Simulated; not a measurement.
# Thermal expansion of W2C (P-3m1, relaxed from the CdI2 type)

Method: quasi-harmonic approximation, PBEsol; phonon mesh 4×4×2, k mesh 12×12×8. The cell was generated from a structure type, relaxed within its symmetry, and need not be the phase found at ambient conditions. Spin-orbit coupling is not included.

| T (K) | α_a (10⁻⁶/K) | α_c (10⁻⁶/K) | C_P (J/mol/K) | bulk modulus B_T (GPa) | γ |
|---|---|---|---|---|---|
| 50 | 0.8 | 2.6 | 16.7 | 327 | 1.86 |
| 100 | 1.7 | 5.6 | 36.8 | 326 | 1.79 |
| 150 | 2.1 | 6.8 | 45.6 | 324 | 1.76 |
| 200 | 2.4 | 7.4 | 52.0 | 323 | 1.72 |
| 250 | 2.8 | 7.8 | 57.2 | 321 | 1.69 |
| 300 | 3.0 | 8.1 | 61.3 | 320 | 1.67 |
| 350 | 3.3 | 8.3 | 64.5 | 318 | 1.65 |
| 400 | 3.5 | 8.4 | 67.1 | 316 | 1.64 |
| 450 | 3.6 | 8.5 | 69.1 | 314 | 1.62 |
| 500 | 3.7 | 8.6 | 70.7 | 312 | 1.61 |
| 550 | 3.8 | 8.6 | 72.1 | 310 | 1.61 |
| 600 | 4.0 | 8.7 | 73.2 | 308 | 1.60 |

```yaml
conventional lattice constants at 300 K: a = 3.041 Å, c = 4.652 Å
entropy at 300 K: 79.0 J/(mol K)
adiabatic bulk modulus at 300 K: 322 GPa
bulk_modulus_without_vibrations: 332 GPa
zero_point_volume_expansion: 0.33 %
```

Zero-point expansion is included. Anharmonicity beyond the change of harmonic modes with the cell's size and shape is not.

Whether this phase is the stable one at each condition was not tested.

The PAW data sets were generated under PBE and serve the other functionals too.
